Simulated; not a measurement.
Consider Ge in the diamond structure (space group Fd-3m, No. 227; a = 5.762 Å). Axes: x, y, z lie along the cube axes.

All numbers come from Kohn–Sham DFT with the PBE functional, run with PAW and 420 eV plane waves, without spin-orbit coupling, earlier PAW set.

Before the change:

| Property | Value |
|---|---|
| Shortest interatomic distance | 2.495 Å |

It is then changed as follows: the cell is compressed by 0.90 % along x with no lateral relaxation; the atoms relax in the strained cell.

Problem. What does the calculation give for the energy relative to the base after the change?

Solution. The energy rises by 0.6 meV/atom.

Problem. Predict the new shortest interatomic distance.

Solution. The shortest interatomic distance decreases by 0.007 Å, from 2.495 Å to 2.488 Å.

Whether these cells are dynamically stable was not tested.
